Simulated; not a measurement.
Related cells compared by their band gap.

Cell A: SnO2 (anatase, I4₁/amd), 6 atoms in the cell; this is a structure built by hand that this text hasn't matched to a measured one, k-point mesh 10×10×10 on the run's own vectors.
```
CELL_PARAMETERS angstrom
      0.00000    -3.99889     0.00000
      3.99889     0.00000     0.00000
     -1.99945     1.99945     5.10278
ATOMIC_POSITIONS crystal
  Sn 0.25000 0.75000 0.50000
  Sn 0.50000 0.50000 0.00000
  O  0.04637 0.54637 0.09274
  O  0.29637 0.29637 0.59274
  O  0.70363 0.70363 0.40726
  O  0.45363 0.95363 0.90726
```

Cell B: SnO2 (rutile, P4₂/mnm), 6 atoms in the cell, k-point mesh 10×8×8 on the run's own vectors.
```
CELL_PARAMETERS angstrom
      0.00000     0.00000     3.20051
      4.75981     0.00000     0.00000
      0.00000     4.75981     0.00000
ATOMIC_POSITIONS crystal
  Sn 0.00000 0.00000 0.00000
  Sn 0.50000 0.50000 0.50000
  O  0.00000 0.30590 0.30590
  O  0.50000 0.80590 0.19410
  O  0.50000 0.19410 0.80590
  O  0.00000 0.69410 0.69410
```

Plane-wave PAW calculations with the program, its default PAW set, cutoff 420 eV, 500 eV for r2SCAN. The structures are at rest with r2SCAN; other levels are single points on them. HSE06 runs on coarser k-point meshes, which give the r2SCAN gaps of the finer ones within 0.03 eV. Neutral cells; Fermi-Dirac smearing of at most 0.05 eV in the solids, energies taken to zero width. The lattices are those relaxed with r2SCAN, so at other levels the solids can be strained, which adds to the spread. The structures are the rest points that the relaxations reached, not proven lowest. The runs are scalar-relativistic, without spin-orbit coupling. A dispersion term ran beside these levels; it doesn't touch the electrons. Gaps are highest filled to lowest empty Kohn-Sham level on the run's k-point mesh, states of defects and surfaces included; edges off the mesh make the true gap smaller, and under 0.08 eV counts as none.

Problem. What does HSE06 give for the band gap of each cell (eV)?

Solution. 
```tsv
cell	HSE06
A	3.40
B	2.84
```

With HSE06 the value of A exceeds that of B by 0.56 eV.

Problem. Does the picture change with the functional?

Solution. 
```tsv
cell	r2SCAN
A	2.33 (indirect)
B	1.77 (direct)
```

With r2SCAN the value of A exceeds that of B by 0.56 eV.
